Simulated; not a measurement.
The parent structure is ZnSe in the zinc blende structure (space group F-43m, No. 216; a = 5.733 Å). Axes: x, y, z lie along the cube axes.

The values are results of DFT with PBE, PAW potentials and a 420 eV plane-wave cutoff, spin-orbit coupling left out, not measurements.

One thing is altered: tensor shear ε_xy = +1.71 % (engineering shear γ = 0.0342), atoms relaxed at fixed cell.

Task: Predict the stress tensor and what it implies for the stiffness.

Result: Stress of the strained cell less that of the base (GPa, compression positive):
```
   0.03   -1.27    0.00
  -1.27    0.03    0.00
   0.00    0.00    0.00
```

Then −Δσ/γ with γ = 2ε = 0.0342 gives secant stiffness values (nonlinear terms included at this strain): C66 ≈ 37 GPa.

Whether these cells are dynamically stable was not tested.
